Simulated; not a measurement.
```yaml
crystal:
  lattice:
    - [5.31530, -0.00302, 0.01320]
    - [-0.00561, 10.63204, 0.02377]
    - [0.01307, 0.01132, 5.38671]
  atoms:
    - { symbol: Zr, position: [0.50417, 0.37161, 0.29299] }
    - { symbol: Ce, position: [0.50003, 0.87901, 0.29380] }
    - { symbol: Zr, position: [0.99850, 0.37235, 0.79756] }
    - { symbol: Zr, position: [0.99965, 0.87396, 0.79378] }
    - { symbol: Ce, position: [0.50110, 0.12708, 0.79276] }
    - { symbol: Ce, position: [0.49803, 0.62224, 0.79611] }
    - { symbol: Zr, position: [0.00377, 0.12946, 0.29478] }
    - { symbol: Ce, position: [0.99931, 0.62167, 0.29692] }
    - { symbol: O, position: [0.77507, 0.48444, 0.01184] }
    - { symbol: O, position: [0.76518, 0.99084, 0.99931] }
    - { symbol: O, position: [0.71079, 0.50182, 0.50322] }
    - { symbol: O, position: [0.75154, 0.01636, 0.49753] }
    - { symbol: O, position: [0.23211, 0.99251, 0.58531] }
    - { symbol: O, position: [0.21983, 0.48628, 0.58436] }
    - { symbol: O, position: [0.24740, 0.01581, 0.08736] }
    - { symbol: O, position: [0.28571, 0.50159, 0.09133] }
    - { symbol: O, position: [0.27101, 0.24106, 0.48176] }
    - { symbol: O, position: [0.26157, 0.74285, 0.52728] }
    - { symbol: O, position: [0.23111, 0.26093, 0.00147] }
    - { symbol: O, position: [0.22842, 0.76223, 0.01659] }
    - { symbol: O, position: [0.73527, 0.24086, 0.10351] }
    - { symbol: O, position: [0.73630, 0.74155, 0.06391] }
    - { symbol: O, position: [0.77447, 0.26119, 0.58464] }
    - { symbol: O, position: [0.76966, 0.76232, 0.57387] }
```

These are PBE (plane waves to 420 eV, PAW) values and carry that method's errors. Scalar-relativistic, without spin–orbit coupling; the runs are not spin-polarised; PBE gaps are too small against experiment; cerium has no Hubbard term. Its k-point mesh 4×2×4, Fermi–Dirac width 0.01 eV.

Question: Give the composition and order of this alloy cell, and its volume, bond lengths and gap.

Answer: A 24-atom cell of (Zr,Ce)O2 started in the polar orthorhombic (Pca2_1) structure, site fractions Zr 0.500, Ce 0.500, short-range order 0.00 among the nearest mixed sites of the first mixed sublattice (0 is random, a negative value favours unlike neighbours), space group P1 at the end.
The volume per atom is 12.68 Å³ and the O–Zr bonds (within 1.22 times the sum of covalent radii) comes out as 2.293 Å on average, from 2.035 to 2.635 (32). The Ce–O bonds (within 1.22 times the sum of covalent radii) is 2.353 Å on average, from 2.269 to 2.441 (32). The check of the structure type is not passed: over a tenth of the atoms count other neighbours than the ideal type within 1.2 times their shortest bond (scaled by covalent radii), so no mixing enthalpy is given. The PBE gap over the mesh and listed points off it is 1.88 eV.
